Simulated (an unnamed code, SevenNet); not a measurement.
## SrO₂ (I4/mmm, No. 139; structure not from a measured cell): properties by level of theory

| level (code) | lattice parameter a (Å) | lattice parameter c (Å) |
|---|---|---|
| SevenNet-l3i5 | … | … |
| PBE (unnamed code) | 3.564 | … |
| PBEsol (unnamed code) | … | 6.614 |
| PBE-D4 (unnamed code) | 3.544 | … |

Problem. Some entries are withheld; supply them.

Solution. 
- SevenNet-l3i5, lattice parameter a (Å): 3.579
- SevenNet-l3i5, lattice parameter c (Å): 6.754
- PBE (unnamed code), lattice parameter c (Å): 6.814
- PBEsol (unnamed code), lattice parameter a (Å): 3.514
- PBE-D4 (unnamed code), lattice parameter c (Å): 6.725

Caveats: the relaxation could not lower the start's symmetry, so the cell can be a saddle point above a distorted one (SevenNet-l3i5, PBE, PBEsol, PBE-D4). The unnamed code's density-functional and Hartree–Fock values are scalar-relativistic unless marked +SOC, with PAW data made under PBE.

Computed values are for the static lattice.
